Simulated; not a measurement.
We consider CrBr3 (model structure, from the ReO3 type, Pm-3m, No. 221), described by LDA (plane waves, PAW).

Numerical settings: plane-wave cutoff 520 eV, 12×12×12 k mesh, Fermi–Dirac smearing 0.05 eV, spin-polarised with parallel moments, scalar-relativistic PAW data made under PBE.

Cell (relaxed with PBEsol):

```yaml
crystal:
  lattice:
    - [4.97900, 0.00000, 0.00000]
    - [0.00000, 4.97900, 0.00000]
    - [0.00000, 0.00000, 4.97900]
  atoms:
    - { symbol: Cr, position: [0.00000, 0.00000, 0.00000], spin: 3.0 }
    - { symbol: Br, position: [0.50000, 0.00000, 0.00000] }
    - { symbol: Br, position: [0.00000, 0.00000, 0.50000] }
    - { symbol: Br, position: [0.00000, 0.50000, 0.00000] }
```

### Question
Give the computed magnetic moment (largest site, within a sphere).

### Answer

- magnetic moment (largest site, within a sphere) = 2.80 μB

Note: the magnetic order was assumed, not searched for or taken from measurement; the cell keeps the symmetry of its start, so it can be a saddle point; cell and atoms aren't relaxed at this level (pressure -1.8 GPa); functionals without U or exact exchange can leave correlated insulators metallic, so the missing gap need not be real.

Spins in the cell block are starting values.

Moments are spin moments.

Static lattice: no zero-point or thermal effects.

Computing time: about 50 core-seconds (a rough figure).

A model structure was made by putting elements into a prototype or built by hand; it is no filed structure, need not be a known phase, and can be a saddle point held by its symmetry.
